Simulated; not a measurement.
The reference is ZnCu2SnS4 (space group I-4, No. 82; a = 5.468 Å, c = 10.935 Å).

Computed with DFT with PBE, PAW potentials and a 420 eV plane-wave cutoff, no spin-orbit coupling.

One change was made to it. Results:

```json
[
 {"quantity": "valence-band top at Γ (three highest levels, from the VBM)", "base": "–", "after": "0.00, -0.05, -0.05 eV"},
 {"quantity": "volume per atom", "base": "20.44 Å³", "after": "19.29 Å³"},
 {"quantity": "valley order (the lowest conduction-band minima on the path, energy above the VBM, named in the base's zone)", "base": "Γ 0.05 eV; X (0, 0, 1/2) 0.47 eV", "after": "Γ 0.20 eV; X (0, 0, 1/2) 0.58 eV"}
]
```

Question: What was done to the base?
A. pressure 2.1 GPa
B. pressure 4.5 GPa
C. pressure 9 GPa
D. pressure 22.5 GPa
E. pressure 15 GPa

Answer: B, pressure 4.5 GPa. For comparison, the valley order in the other runs: pressure 2.1 GPa gives Γ 0.13 eV; X (0, 0, 1/2) 0.53 eV; pressure 9 GPa gives Γ 0.34 eV; X (0, 0, 1/2) 0.67 eV; M (1/2, 1/2, 1/2) 1.29 eV; pressure 22.5 GPa gives Γ 0.64 eV; X (0, 0, 1/2) 0.89 eV; M (1/2, 1/2, 1/2) 1.40 eV; pressure 15 GPa gives Γ 0.49 eV; X (0, 0, 1/2) 0.77 eV; M (1/2, 1/2, 1/2) 1.35 eV.

The levels and masses belong to the bands next to the band gap. Load acts through the strain it causes; cell and atoms are relaxed under it. No phonon test of stability was made. No other phases were tried under pressure. The final runs are not spin-polarised.
